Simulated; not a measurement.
**The (0001) surface of quartz-type GeO2 (a metastable polymorph) in its 1x1 cell (cut with top plane O, bottom plane O), outermost plane spacing 0.53 Å in the ideal cut (in the relaxation 4 Ge–O bonds formed; 2 Ge–O bonds broke)**

Computed with HSE06, at the PBE geometry (plane waves to 420 eV, PAW).

Slab: 18 atoms, Ge6O12, 10.7 Å thick at the start; k 4x4x1, smearing 0.025 eV, dipole-corrected; single point; on the structure that PBE left under its start's symmetry; no spin, no spin-orbit, no U.

```yaml
surface energy (mean of both faces): 27 meV/Å²
gap_of_the_slab_on_its_k_mesh: 5.33 eV
highest_filled_level_below_the_top_vacuum_level: 9.69 eV
cost: about 40 core-minutes (a rough figure)
```
